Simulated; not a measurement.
## Si (diamond structure), cut as sphere centred on an atom, 429 atoms under the ending, 2.56 nm across, dimers on {100} faces, H-ended

Level of theory: PBE, support functions at accuracy medium on the grid of 420 eV (PAW).

Basis: localised support functions (accuracy medium) on a full density matrix. k-points: zone centre alone; occupations: fixed; spin polarisation not allowed. No spin-orbit coupling.

Levels round the gap, from the highest filled one. The participation number counts the atoms that a level spreads over, the last column its weight on the ending and the atoms that carry it.

```tsv
level	E (eV)	participation number	weight
filled, level 941	-0.12	257	0.20
filled, level 942	-0.12	250	0.20
filled, level 943	-0.11	261	0.21
filled, level 944	-0.11	240	0.17
filled, level 945	-0.10	240	0.17
filled, level 946	-0.01	169	0.12
filled, level 947	-0.01	171	0.12
filled, level 948	0.00	163	0.12
empty, level 949	1.57	275	0.18
empty, level 950	1.58	285	0.17
empty, level 951	1.59	288	0.19
empty, level 952	1.60	310	0.19
empty, level 953	1.61	285	0.18
empty, level 954	1.63	268	0.16
empty, level 955	1.73	322	0.30
empty, level 956	1.74	361	0.28
```
